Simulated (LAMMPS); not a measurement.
Impacts of Si atoms on a fresh (001) slab of C (diamond structure) at 300 K, 45° from the normal (azimuth 22°), 9 to 19 at each energy; slab depth and time followed grow with the energy.

Method: classical MD, pair style tersoff/zbl, file SiC.tersoff.zbl; code LAMMPS.

| energy (eV) | vacant sites below 4 Å (per ion) |
|---|---|
| 300 | 0.158 |
| 500 | 0.500 |
| 1000 | 3.44 |

### Question
Fit a power law, ln y = a + b ln x, to these rows (x is the first column, y the second) and predict the run at x = 750.

### Answer
Least squares gives a = -16.572 and b = 2.572. The exponent is rough, since so few impacts leave the 300 eV value at 0.16 ± 0.09. At x = 750 the fit predicts 1.57 per ion. The run itself gave 1.8 ± 0.3, so the fit is 15 % low, within the run's error.

Caution: the (001) face starts bulk-cut, without dimer rows.

Caution: depths under zero lie above the old surface, the extra atoms can include the ion, and sites are counted after a short relaxation.

Caution: no electronic stopping, which lengthens ranges.
